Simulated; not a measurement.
Substrate model: Si(100) 2x1 dimer surface, one row of 4 dimers, 5 layers, bottom layer H-capped and fixed, every top atom capped by H; cell 7.7 x 15.3 Å; two neighbouring H replaced by OH; about 5 Å thick over the host's atoms, 24 atoms held; the lower dihydride is canted and the layers over it are shifted sideways by a few tenths of an Å, alike in all states. These are PBE-D3(BJ) (plane waves to 420 eV, PAW) values and carry that method's errors. Sampling: 2x1x1 k points. The slab states were run without spin polarisation. Results hold for this slab, coverage and mesh. Barriers come from a climbing-image nudged elastic band between relaxed ends, or a saddle search from its top (force threshold 0.05 eV/Å), without zero-point or thermal terms. The program's default check of the saddle order raised no doubt, which doesn't prove first order. The ends were relaxed from one prepared geometry each.

Structure at the top of the path for: BF3 exchanges a ligand with a surface O-H group and HF forms. The path starts from BF3 already bound to the O of this group (O-B 1.60 Å) and ends with HF still close to the B it left (B-F 3.13 Å), so neither barrier is counted from free gas molecules.

```
CELL_PARAMETERS angstrom
      7.66716     0.00000     0.00000
      0.00000    15.33432     0.00000
      0.00000     0.00000    25.50000
ATOMIC_POSITIONS crystal
  Si 0.21812 0.04186 0.29832
  Si 0.21855 0.29184 0.29853
  Si 0.53169 0.04198 0.29833
  Si 0.53203 0.29222 0.29837
  Si 0.13865 0.16689 0.25056
  Si 0.13692 0.41680 0.25102
  Si 0.61175 0.16699 0.25057
  Si 0.61460 0.41529 0.24913
  Si 0.37514 0.16098 0.19236
  Si 0.37372 0.41132 0.19241
  Si 0.87521 0.16549 0.20154
  Si 0.87706 0.41485 0.20062
  Si 0.37498 0.03514 0.14059
  Si 0.37478 0.28526 0.14065
  Si 0.87501 0.04074 0.14668
  Si 0.87541 0.29010 0.14625
  Si 0.12500 0.06250 0.09322
  Si 0.12500 0.31250 0.09322
  Si 0.62500 0.06250 0.09322
  Si 0.62500 0.31250 0.09322
  H  0.10931 0.02534 0.03922
  H  0.12448 0.15942 0.08532
  H  0.10930 0.27535 0.03922
  H  0.12444 0.40943 0.08535
  H  0.64066 0.02534 0.03922
  H  0.62555 0.15942 0.08533
  H  0.64067 0.27534 0.03922
  H  0.62563 0.40943 0.08535
  H  0.60216 0.04087 0.35326
  H  0.14782 0.04098 0.35328
  H  0.14881 0.29072 0.35352
  H  0.60385 0.29227 0.35311
  Si 0.22121 0.54164 0.29903
  Si 0.21740 0.79218 0.29874
  Si 0.53244 0.54159 0.29422
  Si 0.53065 0.79255 0.29869
  Si 0.13630 0.66686 0.25152
  Si 0.13816 0.91680 0.25053
  Si 0.61478 0.66890 0.25012
  Si 0.61119 0.91696 0.25044
  Si 0.37400 0.66041 0.19310
  Si 0.37463 0.91089 0.19232
  Si 0.87654 0.66621 0.20106
  Si 0.87484 0.91556 0.20153
  Si 0.37488 0.53539 0.14065
  Si 0.37480 0.78473 0.14080
  Si 0.87516 0.54092 0.14658
  Si 0.87531 0.79113 0.14643
  Si 0.12500 0.56250 0.09322
  Si 0.12500 0.81250 0.09322
  Si 0.62500 0.56250 0.09322
  Si 0.62500 0.81250 0.09322
  H  0.10931 0.52534 0.03922
  H  0.12448 0.65942 0.08532
  H  0.10930 0.77535 0.03922
  H  0.12444 0.90943 0.08535
  H  0.64066 0.52534 0.03922
  H  0.62555 0.65942 0.08533
  H  0.64067 0.77534 0.03922
  H  0.62563 0.90943 0.08535
  H  0.14764 0.79176 0.35369
  H  0.60090 0.79202 0.35351
  O  0.59559 0.53586 0.35868
  H  0.52258 0.56021 0.40269
  O  0.19444 0.53999 0.36384
  H  0.07884 0.53142 0.37897
  B  0.74014 0.57102 0.38939
  F  0.59801 0.58881 0.43668
  F  0.81054 0.64764 0.37391
  F  0.85812 0.51103 0.40707
```

```
Item                                                                               Value
-----------------------------------------------  ---------------------------------------
Forward barrier                                                                  1.19 eV
Backward barrier                                                                 0.71 eV
Path length                                                                       5.12 Å
Band iterations                                                                       21
Movable images                                                                         5
Barrier without the D3 term at these geometries                                  1.16 eV
Cost of this run                                 about 120 core-minutes (a rough figure)
```
